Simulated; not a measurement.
Rock-salt LaS, treated with PBEsol (PAW).

Settings: plane-wave cutoff 520 eV, 16×16×16 k mesh, Fermi–Dirac smearing 0.05 eV, scalar-relativistic PAW data made under PBE.

The volume scan:

```csv
V (Å³/atom),E − E_lowest (meV/atom)
22.991,27.54
23.480,11.78
23.969,2.83
24.458,0.00
24.948,2.64
25.437,10.17
25.926,22.09
```

Q: Estimate the bulk modulus and its pressure derivative from these points.

A: V0 = 24.458 Å³/atom, B0 = 89.5 GPa, B′ = 4.5 (fit to the energies at full precision).

Note: the relaxation could not lower the start's symmetry, so the cell can be a saddle point above a distorted one.

Spin–orbit coupling is not included.
